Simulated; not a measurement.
Ce, pressure series

The parent structure is Ce in the fcc (Cu type) structure (space group Fm-3m, No. 225; a = 4.664 Å).

Cell and atoms are relaxed at each pressure.

Computed with r2SCAN/PAW, without spin-orbit coupling, earlier PAW set.

Notes on the quantities. enthalpy: H = E + PV relative to the base's energy.

| case | density | shortest interatomic distance | enthalpy |
|---|---|---|---|
| base | 9.17 g/cm³ | 3.298 Å | – |
| pressure −2 GPa | 8.71 g/cm³ | 3.356 Å | -0.32 eV/atom |
| pressure −1 GPa | 8.95 g/cm³ | 3.325 Å | -0.16 eV/atom |
| pressure 0.3 GPa | 9.23 g/cm³ | 3.291 Å | +0.05 eV/atom |
| pressure 0.7 GPa | 9.31 g/cm³ | 3.281 Å | +0.11 eV/atom |
| pressure 1.5 GPa | 9.47 g/cm³ | 3.263 Å | +0.23 eV/atom |
| pressure 3 GPa | 9.73 g/cm³ | 3.234 Å | +0.46 eV/atom |
| pressure 5 GPa | 10.06 g/cm³ | 3.199 Å | +0.75 eV/atom |
| pressure 7.5 GPa | 10.42 g/cm³ | 3.161 Å | +1.11 eV/atom |
| pressure 10 GPa | 10.74 g/cm³ | 3.129 Å | +1.45 eV/atom |

Open 4f shells without U are poorly described, and the f state was not checked. Load acts through the strain it causes; cell and atoms are relaxed under it. Whether these cells are dynamically stable was not tested. No other phases were tried under pressure. Starting moments died away, wholly or in part, for the base; another magnetic solution may exist. All final runs are without spin polarisation.
